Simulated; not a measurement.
InHO2 under a change: biaxial strain −4.98 %, plane normal [001], relaxed out of plane

Base system: InHO2 (space group Pmn2_1, No. 31; a = 3.292 Å, b = 4.563 Å, c = 5.294 Å). Axes: x, y, z lie along a, b, c of the conventional cell.

Perturbation: biaxial strain −4.98 %, plane normal [001], relaxed out of plane (Cartesian); in-plane vectors clamped, the third vector and the atoms free.

Calculations: PBEsol, PAW, 420 eV (scalar-relativistic without spin-orbit coupling). Settings: 10×7×6 k-points, 0.05 eV Fermi–Dirac smearing.

The space group is still Pmn2_1 (No. 31) and the shortest interatomic distance increases by 0.039 Å, from 1.067 Å to 1.106 Å. The pressure (mean of the normal stresses, compression positive) goes from zero to 9.10 GPa and the band gap goes up by 0.07 eV to 2.06 eV. The gap character is still direct at Γ and the width of the top valence band rises by 0.51 eV to 0.92 eV. The electron mass becomes 0.25 mₑ (at Γ) (base: 0.23 mₑ (at Γ)) and the valence-band top at Γ (three highest levels, from the VBM) changes from 0.00, -0.01, -0.03 eV to 0.00, -0.24, -0.52 eV. The out-of-plane strain is +4.41 % and the ratio −ε⊥/ε∥ is 0.89. The mean in-plane stress (compression positive) amounts to +13.6 GPa.

Final structure (turned so that z lies along the plane normal):

```yaml
crystal:
  lattice:
    - [3.12787, 0.00000, 0.00000]
    - [0.00000, 4.33616, 0.00000]
    - [0.00000, 0.00000, 5.52757]
  atoms:
    - { symbol: In, position: [0.00000, 0.73959, 0.99727] }
    - { symbol: In, position: [0.50000, 0.26041, 0.49727] }
    - { symbol: H, position: [0.00000, 0.77106, 0.48619] }
    - { symbol: H, position: [0.50000, 0.22894, 0.98619] }
    - { symbol: O, position: [0.00000, 0.53444, 0.63887] }
    - { symbol: O, position: [0.50000, 0.46556, 0.13887] }
    - { symbol: O, position: [0.00000, 0.96859, 0.35967] }
    - { symbol: O, position: [0.50000, 0.03141, 0.85967] }
```

Masses are band curvatures over ±0.01 Å⁻¹ around the edge. No phonon test of stability was made.
